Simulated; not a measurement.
A structure of BN 3C slid on a glide plane off equilibrium:

```xyz
12
Lattice="2.5631 0.0000 0.0000 -1.2815 2.2197 0.0000 0.0000 0.7399 12.5563" Properties=species:S:1:pos:R:3 pbc="T T T"
B      0.0000     0.0000     0.0000
N      0.0000     0.0000     1.5695
B      0.0000     1.4798     2.0927
N      0.0000     1.4798     3.6623
B      0.0000     2.9596     4.1854
N      0.0000     2.9596     5.7550
B      0.0000     0.0000     6.2782
N      0.0000     0.0000     7.8477
B      0.0000     1.4798     8.3709
N      0.0000     1.4798     9.9404
B      0.0000     2.9596    10.4636
N      0.0000     2.9596    12.0331
```

All values below come from PBE (plane waves to 420 eV, PAW). Scalar-relativistic, without spin–orbit coupling. Its k-point mesh 9×9×2, Fermi–Dirac width 0.01 eV.

Q: What forces act on the atoms (eV/Å, in the order given)?

A: 
| atom | Fx | Fy | Fz |
|---|---|---|---|
| B1 | 0.000 | -0.034 | 4.041 |
| N2 | 0.000 | -0.200 | -0.025 |
| B3 | 0.000 | 0.191 | 0.073 |
| N4 | 0.000 | -0.031 | -0.064 |
| B5 | 0.000 | 0.003 | 0.065 |
| N6 | 0.000 | -0.003 | -0.060 |
| B7 | 0.000 | 0.000 | 0.060 |
| N8 | 0.000 | -0.002 | -0.060 |
| B9 | 0.000 | -0.015 | 0.059 |
| N10 | 0.000 | -0.113 | -0.162 |
| B11 | 0.000 | 0.085 | 0.043 |
| N12 | 0.000 | 0.120 | -3.968 |
